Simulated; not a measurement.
Phonon-limited resistivity of MgLa (Pm-3m) against temperature in μΩ·cm, the program with PBEsol, DFPT electron-phonon coupling, linearised Boltzmann equation, harmonic crystal at a fixed cell.

| T | ρ |
|---|---|
| 50 K | 4.18 |
| 77 K | 8.37 |
| 100 K | 12.0 |
| 150 K | (withheld) |
| 200 K | 27.1 |
| 250 K | 34.2 |
| 273 K | 37.3 |
| 300 K | 41.0 |
| 350 K | (withheld) |
| 400 K | 54.4 |
| 500 K | (withheld) |
| 600 K | 80.4 |

Complete the blanks.


- 150 K, ρ: 19.7
- 350 K, ρ: 47.8
- 500 K, ρ: 67.5

A metal at this level (no band gap). Only scattering by harmonic phonons is included (no impurities, grain boundaries, electron-electron scattering or thermal expansion). Spin-orbit coupling is left out. Values near or above 100 μΩ·cm, or paths under about 2 nm, lie near resistivity saturation, where the Boltzmann equation overshoots. The run warned that the eigensolver left some states short of its tolerance. Halving the electron mesh (24x24x24) moves the resistivity by up to 2 %. Smearing 0.20 eV; phonons on a 4x4x4 q mesh, which this run doesn't test and which matters most at low temperature.

Formula and space group known from diffraction (Crystallography Open Database), not checked to be the room-temperature form: MgLa (Pm-3m).
